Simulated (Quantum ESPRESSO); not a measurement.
Input and output of a self-consistent single point for LaAs (Fm-3m, 2 atoms in the cell) (Quantum ESPRESSO)

Method: LDA (PZ), GBRV 1.5 ultrasoft (LDA) pseudopotentials (plane waves; Quantum ESPRESSO 7.5).

Input:

```fortran
&control
  calculation = 'scf',
  prefix = 'run',
  outdir = './tmp/',
  pseudo_dir = './',
  tprnfor = .true.,
  tstress = .true.,
/
&system
  ibrav = 2,
  A = 6.22916000,
  nat = 2,
  ntyp = 2,
  ecutwfc = 40,
  ecutrho = 200,
  occupations = 'smearing',
  smearing = 'gauss',
  degauss = 0.0073499,
/
&electrons
  conv_thr = 1.0d-10,
  mixing_beta = 0.7,
/
ATOMIC_SPECIES
La   138.9055  la_lda_v1.uspp.F.UPF
As    74.9216  as_lda_v1.uspp.F.UPF
ATOMIC_POSITIONS crystal
La    0.00000000    0.00000000    0.00000000
As    0.50000000    0.50000000    0.50000000
K_POINTS automatic
9 9 9  0 0 0
```

Log, with long lists cut:

```
     G-vector sticks info
     --------------------
     sticks:   dense  smooth     PW     G-vecs:    dense   smooth      PW
     Sum         955     757    241                19579    13851    2421

     bravais-lattice index     =            2
     lattice parameter (alat)  =      11.7714  a.u.
     unit-cell volume          =     407.7792 (a.u.)^3
     number of atoms/cell      =            2
     number of atomic types    =            2
     number of electrons       =        16.00
     number of Kohn-Sham states=           12
     kinetic-energy cutoff     =      40.0000  Ry
     charge density cutoff     =     200.0000  Ry
     scf convergence threshold =      1.0E-10
     mixing beta               =       0.7000
     number of iterations used =            8  plain     mixing
     Exchange-correlation= SLA  PZ   NOGX NOGC
                           (   1   1   0   0   0   0   0)

     crystal axes: (cart. coord. in units of alat)
               a(1) = (  -0.500000   0.000000   0.500000 )
               a(2) = (   0.000000   0.500000   0.500000 )
               a(3) = (  -0.500000   0.500000   0.000000 )

     reciprocal axes: (cart. coord. in units 2 pi/alat)
               b(1) = ( -1.000000 -1.000000  1.000000 )
               b(2) = (  1.000000  1.000000  1.000000 )
               b(3) = ( -1.000000  1.000000 -1.000000 )

     ./la_lda_v1.uspp.F.UPF
     Pseudo is Ultrasoft + core correction, Zval = 11.0
     Using radial grid of  995 points,  8 beta functions with:
     Q(r) pseudized with  8 coefficients,  rinner =    1.700   1.700   1.700
                                                       1.700   1.700   1.700
                                                       1.700

     ./as_lda_v1.uspp.F.UPF
     Pseudo is Ultrasoft + core correction, Zval =  5.0
     Using radial grid of  875 points,  6 beta functions with:
     Q(r) pseudized with  8 coefficients,  rinner =    1.300   1.300   1.300
                                                       1.300   1.300

     atomic species   valence    mass     pseudopotential
     La               11.00   138.90550     La( 1.00)
     As                5.00    74.92160     As( 1.00)

     48 Sym. Ops., with inversion, found

   Cartesian axes

     site n.     atom                  positions (alat units)
         1        La     tau(   1) = (   0.0000000   0.0000000   0.0000000  )
         2        As     tau(   2) = (  -0.5000000   0.5000000   0.5000000  )

     number of k points=    35  Gaussian smearing, width (Ry)=  0.0073
                       cart. coord. in units 2pi/alat
        k(    1) = (   0.0000000   0.0000000   0.0000000), wk =   0.0027435
        k(    2) = (  -0.1111111   0.1111111  -0.1111111), wk =   0.0219479
        k(    3) = (  -0.2222222   0.2222222  -0.2222222), wk =   0.0219479
   [... 32 lines left out ...]

     Dense  grid:    19579 G-vectors     FFT dimensions: (  40,  40,  40)

     Smooth grid:    13851 G-vectors     FFT dimensions: (  36,  36,  36)

     Initial potential from superposition of free atoms

     starting charge      15.9711, renormalised to      16.0000

     negative rho (up, down):  8.449E-02 0.000E+00

     Self-consistent Calculation

     iteration #  1     ecut=    40.00 Ry     beta= 0.70
     Davidson diagonalization with overlap
     ethr =  1.00E-02,  avg # of iterations =  2.0

     Threshold (ethr) on eigenvalues was too large:
     Diagonalizing with lowered threshold

     Davidson diagonalization with overlap
     ethr =  5.13E-04,  avg # of iterations =  1.4

     negative rho (up, down):  7.422E-02 0.000E+00

     total energy              =    -142.21046265 Ry
     estimated scf accuracy    <       0.07686566 Ry

     iteration #  2     ecut=    40.00 Ry     beta= 0.70
     Davidson diagonalization with overlap
     ethr =  4.80E-04,  avg # of iterations =  4.0

     negative rho (up, down):  6.615E-02 0.000E+00

     total energy              =    -142.22649085 Ry
     estimated scf accuracy    <       0.06057212 Ry

     iteration #  3     ecut=    40.00 Ry     beta= 0.70
     Davidson diagonalization with overlap
     ethr =  3.79E-04,  avg # of iterations =  3.3

     negative rho (up, down):  6.412E-02 0.000E+00

     total energy              =    -142.23918986 Ry
     estimated scf accuracy    <       0.00041252 Ry

   [... 10 blocks of this kind left out ...]

     iteration # 14     ecut=    40.00 Ry     beta= 0.70
     Davidson diagonalization with overlap
     ethr =  2.37E-12,  avg # of iterations =  2.4

     negative rho (up, down):  6.435E-02 0.000E+00

     total energy              =    -142.23982821 Ry
     estimated scf accuracy    <          1.1E-10 Ry

     iteration # 15     ecut=    40.00 Ry     beta= 0.70
     Davidson diagonalization with overlap
     ethr =  7.06E-13,  avg # of iterations =  4.1

     negative rho (up, down):  6.435E-02 0.000E+00

     End of self-consistent calculation

          k = 0.0000 0.0000 0.0000 (  1807 PWs)   bands (ev):

   -24.0245  -7.4882  -7.4882  -7.4882  -1.5971   8.3622   8.3622   8.3622
     9.8381   9.8381   9.8382  10.5792

          k =-0.1111 0.1111-0.1111 (  1762 PWs)   bands (ev):

   -24.0209  -7.5555  -7.4920  -7.4920  -1.4637   7.7260   8.0083   8.0083
     9.8447   9.9920   9.9920  10.7200

   [... 33 blocks of this kind left out ...]

     the Fermi energy is     8.2346 ev

!    total energy              =    -142.23982821 Ry
     estimated scf accuracy    <          9.7E-11 Ry
     smearing contrib. (-TS)   =      -0.00007120 Ry
     internal energy E=F+TS    =    -142.23975701 Ry

     The total energy is F=E-TS. E is the sum of the following terms:
     one-electron contribution =      -4.16121765 Ry
     hartree contribution      =       8.95157235 Ry
     xc contribution           =     -79.98115812 Ry
     ewald contribution        =     -67.04895359 Ry

     convergence has been achieved in  15 iterations

     negative rho (up, down):  6.435E-02 0.000E+00

     Forces acting on atoms (cartesian axes, Ry/au):

     atom    1 type  1   force =     0.00000000    0.00000000    0.00000000
     atom    2 type  2   force =     0.00000000    0.00000000   -0.00000000

     Total force =     0.000000     Total SCF correction =     0.000000

     negative rho (up, down):  6.435E-02 0.000E+00
          total   stress  (Ry/bohr**3)                   (kbar)     P=      -50.54
  -0.00034357   0.00000000   0.00000000          -50.54        0.00        0.00
  -0.00000000  -0.00034357  -0.00000000           -0.00      -50.54       -0.00
   0.00000000   0.00000000  -0.00034357            0.00        0.00      -50.54

   JOB DONE.
```

The run converged in 15 iterations.

The starting cell comes from a database of computed structures (which also holds hypothetical and non-ambient phases and stackings), without a prior relaxation at this level. Its lattice was rescaled by up to half a per cent. With a pressure of about -5 GPa the cell is away from its equilibrium volume at this level.
